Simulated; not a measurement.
Cubic perovskite CsCdF3, treated with r²SCAN+rVV10 (PAW).

Numerical settings: plane-wave cutoff 560 eV, 8×8×8 k mesh, Fermi–Dirac smearing 0.01 eV, scalar-relativistic PAW data made under PBE.

Response to compression and expansion:

| V (Å³/atom) | P (GPa) | direct gap at Γ (eV) | smallest gap on the k mesh (eV) |
|---|---|---|---|
| 16.564 | 4.98 | 5.860 | 4.264 |
| 16.917 | 3.12 | 5.712 | 4.220 |
| 17.269 | 1.46 | 5.569 | 4.176 |
| 17.622 | 0.00 | 5.430 | 4.133 |
| 17.974 | -1.31 | 5.297 | 4.089 |
| 18.327 | -2.47 | 5.168 | 4.045 |
| 18.679 | -3.50 | 5.043 | 4.001 |

The fundamental gap (4.13 eV at the equilibrium volume, with added k points) lies elsewhere than Γ–Γ.

Note: the relaxation could not lower the start's symmetry, so the cell can be a saddle point above a distorted one.

Spin–orbit coupling is not included.
